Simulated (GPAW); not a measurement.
**Short convergence ladders for Sn (R-3m, 2 atoms in the cell)**

```xyz
2
Lattice="0.0000 3.2542 3.2542 3.2542 0.0000 3.2542 3.2542 3.2542 0.0000" Properties=species:S:1:pos:R:3 pbc="T T T"
Sn     0.0289     0.0289     0.0289
Sn     1.6271     1.6271     1.6271
```

Base method: PBE, GPAW PAW datasets PBE (gpaw-data 1.0.1) (plane waves; GPAW 25.7.0).

Base settings: mode = pw; ecut = 550 eV; xc = PBE; kpts = 3 3 3; mesh shift (steps) = 0 0 0; occupations.name = fermi-dirac; occupations.width = 0.02 eV; nbands = -6; convergence.bands = -4; symmetry.symmorphic = false.

The count of work is k-points × plane waves × bands × iterations; it is no time. Core times come from one kind of shared machine, to one figure; runs under 30 s give none.

**The k-point mesh at a smearing width of 0.05 eV**

In this ladder: occupations.width = 0.05 eV; nbands = -8; convergence.bands = default.

The second cell is the first with its lattice scaled by 0.98.

Only quantities that move along the ladder and can be compared are tabulated.

```csv
kpts,free energy less the last step's (meV/atom),energy of the compressed cell less the first (meV/atom),pressure (GPa),largest difference of a force vector from the last step's (eV/Å),count of work / last,core time / last (rough)
3 3 3,283.06,77.07,4.30,0.212,0.011,–
4 4 4,94.15,60.85,3.06,0.065,0.027,–
5 5 5,37.79,55.53,2.66,0.029,0.042,–
6 6 6,16.87,53.77,2.53,0.012,0.066,–
7 7 7,8.29,53.18,2.49,0.010,0.089,–
10 10 10,1.19,53.01,2.48,0.012,0.24,0.3
12 12 12,0.29,52.98,2.48,0.008,0.39,0.7
17 17 17,0.00,52.87,2.46,0.000,1.0,1
```

Coarsest kpts that holds the energy of the compressed cell less the first within 2 meV/atom of the last step, with all finer ones: 6 6 6, at 0.066 of the last step's count of work; the step before is off by 2.7 meV/atom.

Coarsest kpts that holds the free energy within 2 meV/atom of the last step, with all finer ones: 10 10 10, at 0.24 of the last step's count of work and about 0.3 of the last step's time; the step before is off by 8.3 meV/atom.

The energy difference between the two cells stays within 1 meV/atom of the last step's from 6 6 6 on, the total only from 12 12 12 on: much of the error is common to both cells and cancels.

**The width of Methfessel-Paxton smearing**

In this ladder: kpts = 5 5 5; occupations.name = methfessel-paxton; nbands = -8; convergence.bands = default; occupations.order = 1.

Narrow widths need finer meshes than wide ones, so the last steps can hold mesh noise.

Only quantities that move along the ladder and can be compared are tabulated; pressure and forces are left out, as mesh noise rules them at narrow widths.

| occupations.width | free energy less the last step's (meV/atom) |
|---|---|
| 0.5 eV | 1.61 |
| 0.3 eV | 0.01 |
| 0.2 eV | -0.25 |
| 0.1 eV | 0.00 |

Widest occupations.width that holds the free energy within 1 meV/atom of the last step, with all finer ones: 0.3 eV; the step before is off by 1.6 meV/atom.

**The setting conv density**

In this ladder: nbands = -8; convergence.bands = default. Moved along: convergence.energy, convergence.eigenstates.

The mesh stays at the base's, so the ladder's end is converged at best in this setting alone.

Only quantities that move along the ladder and can be compared are tabulated.

| convergence.density | free energy less the last step's (meV/atom) | pressure (GPa) | largest difference of a force vector from the last step's (eV/Å) |
|---|---|---|---|
| 0.01 e/electron | -0.98 | 0.61 | 0.327 |
| 0.001 e/electron | 0.00 | 4.33 | 0.008 |
| 0.0001 e/electron | 0.00 | 4.30 | 0.010 |
| 1e-06 e/electron | 0.00 | 4.31 | 0.000 |
| 1e-07 e/electron | 0.00 | 4.31 | 0.000 |

Coarsest convergence.density that holds the pressure within 0.1 GPa of the last step, with all finer ones: 0.001 e/electron; the step before is off by 3.7 GPa.

Coarsest convergence.density that holds the free energy within 0.5 meV/atom of the last step, with all finer ones: 0.001 e/electron; the step before is off by 0.98 meV/atom.

Coarsest convergence.density that holds the forces within 0.02 eV/Å of the last step, with all finer ones: 0.001 e/electron; the step before is off by 0.33 eV/Å.

On the base run: the starting cell has typed, rounded lattice constants, without a prior relaxation at this level. Its lattice was rescaled by up to half a per cent. One atom was moved a little off its site on purpose. In the base run, with a pressure of about 4 GPa the cell is away from its equilibrium volume at this level. Without a gap this mesh is coarse (it stands for a supercell whose shortest vector is 14 Å).

Left out of this page: 2 runs of the series outside the window shown, repeating another row's setting, or not comparable; 1 run of the series unsound by tests on forces, stress, charge or solver warnings.
